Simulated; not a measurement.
Consider interstitial Li in rutile SnO2, charge state +1. Computed with PBE, PAW (plane waves to 420 eV).

Cell of 72 host sites held at the relaxed PBE lattice; one k-point at (0.250, 0.250, 0.250); Fermi-Dirac width 0.01 eV, spin-restricted; finite-size errors left in. No zero-point or tunnelling terms. The charge state is imposed; whether it is stable for some Fermi level was not computed. Sites that were not tried may lie lower.

Barriers: single points on a 2×2×2 k-point mesh shifted by half a step at the bands' geometries.

Relaxed starting cell (atoms counted from 1):

```yaml
crystal:
  lattice:
    - [9.65485, 0.00000, 0.00000]
    - [0.00000, 9.65485, 0.00000]
    - [0.00000, 0.00000, 9.71526]
  atoms:
    - { symbol: Sn, position: [0.00014, 0.00050, 0.00107] }
    - { symbol: Sn, position: [0.00146, 0.98634, 0.33657] }
    - { symbol: Sn, position: [0.99892, 0.00016, 0.66815] }
    - { symbol: Sn, position: [0.99892, 0.49834, 0.00108] }
    - { symbol: Sn, position: [0.99767, 0.51262, 0.33656] }
    - { symbol: Sn, position: [0.00027, 0.49870, 0.66813] }
    - { symbol: Sn, position: [0.49958, 0.99597, 0.99849] }
    - { symbol: Sn, position: [0.49918, 0.99780, 0.33452] }
    - { symbol: Sn, position: [0.49862, 0.00086, 0.66715] }
    - { symbol: Sn, position: [0.49953, 0.50289, 0.99850] }
    - { symbol: Sn, position: [0.49998, 0.50107, 0.33452] }
    - { symbol: Sn, position: [0.50050, 0.49801, 0.66714] }
    - { symbol: Sn, position: [0.26275, 0.25130, 0.16438] }
    - { symbol: Sn, position: [0.24846, 0.25002, 0.49989] }
    - { symbol: Sn, position: [0.24881, 0.24876, 0.83283] }
    - { symbol: Sn, position: [0.25118, 0.74900, 0.16643] }
    - { symbol: Sn, position: [0.25305, 0.74949, 0.50244] }
    - { symbol: Sn, position: [0.24819, 0.74850, 0.83382] }
    - { symbol: Sn, position: [0.73635, 0.24750, 0.16440] }
    - { symbol: Sn, position: [0.75072, 0.24884, 0.49987] }
    - { symbol: Sn, position: [0.75031, 0.25011, 0.83283] }
    - { symbol: Sn, position: [0.74796, 0.74989, 0.16643] }
    - { symbol: Sn, position: [0.74610, 0.74941, 0.50243] }
    - { symbol: Sn, position: [0.75096, 0.75036, 0.83380] }
    - { symbol: O, position: [0.15386, 0.15477, 0.00342] }
    - { symbol: O, position: [0.14906, 0.15490, 0.32933] }
    - { symbol: O, position: [0.15137, 0.15369, 0.66602] }
    - { symbol: O, position: [0.15336, 0.65032, 0.00158] }
    - { symbol: O, position: [0.15356, 0.65667, 0.33472] }
    - { symbol: O, position: [0.15317, 0.65164, 0.66693] }
    - { symbol: O, position: [0.65121, 0.15041, 0.99728] }
    - { symbol: O, position: [0.65101, 0.15284, 0.33451] }
    - { symbol: O, position: [0.65343, 0.15285, 0.66626] }
    - { symbol: O, position: [0.65327, 0.65366, 0.00006] }
    - { symbol: O, position: [0.65311, 0.65251, 0.33359] }
    - { symbol: O, position: [0.65255, 0.65252, 0.66848] }
    - { symbol: O, position: [0.09420, 0.39912, 0.17160] }
    - { symbol: O, position: [0.09419, 0.40377, 0.49754] }
    - { symbol: O, position: [0.09533, 0.40134, 0.83495] }
    - { symbol: O, position: [0.09611, 0.90087, 0.16650] }
    - { symbol: O, position: [0.09856, 0.90109, 0.50363] }
    - { symbol: O, position: [0.09619, 0.90332, 0.83469] }
    - { symbol: O, position: [0.59230, 0.40342, 0.16626] }
    - { symbol: O, position: [0.59875, 0.40333, 0.49934] }
    - { symbol: O, position: [0.59740, 0.40309, 0.83403] }
    - { symbol: O, position: [0.59649, 0.90296, 0.16734] }
    - { symbol: O, position: [0.59534, 0.90320, 0.50091] }
    - { symbol: O, position: [0.59652, 0.90245, 0.83246] }
    - { symbol: O, position: [0.40694, 0.09550, 0.16626] }
    - { symbol: O, position: [0.40038, 0.09550, 0.49935] }
    - { symbol: O, position: [0.40173, 0.09574, 0.83401] }
    - { symbol: O, position: [0.40263, 0.59586, 0.16734] }
    - { symbol: O, position: [0.40385, 0.59573, 0.50090] }
    - { symbol: O, position: [0.40264, 0.59641, 0.83246] }
    - { symbol: O, position: [0.90499, 0.09989, 0.17158] }
    - { symbol: O, position: [0.90494, 0.09510, 0.49758] }
    - { symbol: O, position: [0.90384, 0.09758, 0.83493] }
    - { symbol: O, position: [0.90292, 0.59799, 0.16648] }
    - { symbol: O, position: [0.90056, 0.59777, 0.50365] }
    - { symbol: O, position: [0.90293, 0.59551, 0.83468] }
    - { symbol: O, position: [0.34794, 0.34843, 0.99731] }
    - { symbol: O, position: [0.34809, 0.34606, 0.33449] }
    - { symbol: O, position: [0.34573, 0.34604, 0.66626] }
    - { symbol: O, position: [0.34588, 0.84515, 0.00007] }
    - { symbol: O, position: [0.34597, 0.84642, 0.33359] }
    - { symbol: O, position: [0.34665, 0.84631, 0.66848] }
    - { symbol: O, position: [0.84525, 0.34407, 0.00344] }
    - { symbol: O, position: [0.85005, 0.34402, 0.32927] }
    - { symbol: O, position: [0.84771, 0.34523, 0.66602] }
    - { symbol: O, position: [0.84575, 0.84852, 0.00155] }
    - { symbol: O, position: [0.84563, 0.84222, 0.33470] }
    - { symbol: O, position: [0.84601, 0.84719, 0.66692] }
    - { symbol: Li, position: [0.99961, 0.24950, 0.25025] }
```
Cell charge +1.

End state 1 differs by these moves (Å; atoms that move under 0.08 Å are left out):

| atom | element | Δx | Δy | Δz |
|---|---|---|---|---|
| 1 | Sn | 0.01 | -0.14 | -0.04 |
| 2 | Sn | -0.01 | 0.14 | -0.04 |
| 4 | Sn | -0.01 | 0.14 | -0.04 |
| 5 | Sn | 0.01 | -0.14 | -0.04 |
| 37 | O | 0.00 | 0.00 | -0.10 |
| 55 | O | 0.00 | 0.00 | -0.10 |
| 73 | Li | 0.00 | 0.00 | -1.62 |

**Question.** What forward and backward barriers to end state 1 does PBE, PAW give?

**Answer.** forward 0.13 eV, backward 0.13 eV; at the saddle point atom 73 has neighbours 2 O at 1.83, 4 O at 2.25 Å. The saddle point's order was not checked, and it lies on a symmetry element of the cell, where a band can be held.

End state 2 differs by these moves (Å; atoms that move under 0.08 Å are left out):

```
atom  element     Δx     Δy     Δz
----  -------  -----  -----  -----
2          Sn   0.11   0.11   0.00
5          Sn   0.04  -0.12  -0.02
8          Sn  -0.12   0.04   0.02
13         Sn  -0.13   0.00   0.02
19         Sn   0.15   0.15   0.00
22         Sn   0.00  -0.13  -0.02
26          O   0.08  -0.01   0.05
71          O  -0.01   0.08  -0.05
73         Li  -2.41  -2.41   0.00
```

**Question.** Estimate the forward and backward barriers to end state 2 that PBE, PAW returns for this input.

**Answer.** forward 2.00 eV, backward 2.00 eV; at the saddle point atom 73 has neighbours 2 O at 1.74, 2 O at 1.91 Å. The saddle point's order was not checked, and it lies on a symmetry element of the cell, where a band can be held.
